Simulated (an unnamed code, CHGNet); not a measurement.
## Hg (R-3m, No. 166): properties by level of theory

```tsv
level (code)	equilibrium lattice constant a (Å)	lattice parameter c (Å)
CHGNet-r²SCAN (CHGNet)	4.099	5.668
PBE (unnamed code)	4.183	5.863
PBEsol (unnamed code)	3.571	6.507
PBE-D3(BJ) (unnamed code)	3.626	6.629
PBE-D4 (unnamed code)	3.643	6.612
r²SCAN (unnamed code)	3.945	6.000
```

Caveats: the relaxation could not lower the start's symmetry, so the cell can be a saddle point above a distorted one (CHGNet-r²SCAN, PBE, PBEsol, PBE-D3(BJ), PBE-D4, r²SCAN). The unnamed code's density-functional and Hartree–Fock values are scalar-relativistic unless marked +SOC, with PAW data made under PBE.

Static lattice: no zero-point or thermal effects.

The unnamed code is a quantum-chemistry and plane-wave program.
